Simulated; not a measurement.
Consider PbTiO3 (space group P4mm, No. 99; a = 3.8604 Å, c = 4.2601 Å). Axes: x, y, z lie along a, b, c of the conventional cell.

Now apply this change: uniaxial strain ε_xx = −3.93 %, all other strain components held at zero; the atoms relax in the strained cell.

Levels (PAW): PBEsol (420 eV, spin-orbit coupling left out); r2SCAN (500 eV, without spin-orbit coupling); HSE06 (420 eV, scalar-relativistic without spin-orbit coupling).

One geometry, relaxed with PBEsol, under each level:

| level | band gap | lowest conduction level above the VBM at special points | pressure |
|---|---|---|---|
| PBEsol | 1.58 eV | Z 1.58 eV; Γ 1.58 eV; X 2.48 eV; Y 2.87 eV | 6.40 GPa |
| r2SCAN | 1.93 eV | Z 1.93 eV; Γ 1.94 eV; X 3.05 eV; Y 3.43 eV | 8.81 GPa |
| HSE06 | [?] | [?] | – |

### Question
Give the withheld HSE06 results.

### Answer

- HSE06, band gap: 2.78 eV
- HSE06, lowest conduction level above the VBM at special points: Z 2.78 eV; Γ 2.79 eV; X 3.53 eV

Single points use the geometry relaxed with PBEsol. Their cutoffs differ, which shifts pressures a little. HSE06 was sampled on its mesh, a few special points and the semilocal edge points, so its gap is an upper bound. With Pb present, leaving out spin-orbit coupling can change the band edges. Whether these cells are dynamically stable was not tested. The final runs are not spin-polarised. Labels are those of the standard path for the cell's own space group.
